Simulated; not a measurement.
The reference is Be2C (space group Fm-3m, No. 225; a = 4.328 Å). Axes: x, y, z lie along the cube axes.

Computed with PBE, no SOC.

Now apply this change: the cell is stretched by 0.50 % along z with no lateral relaxation; the atoms relax in the strained cell.

**Question.** Predict the stress tensor and what it implies for the stiffness.

**Answer.** Stress of the strained cell less that of the base (GPa, compression positive):
```
  -0.08    0.00    0.00
   0.00   -0.08    0.00
   0.00    0.00   -2.83
```

Then −Δσ_ii/ε with ε = 0.0050 gives relaxed-ion elastic constants: C33 ≈ 566 GPa.

Stability against distortions was not tested.
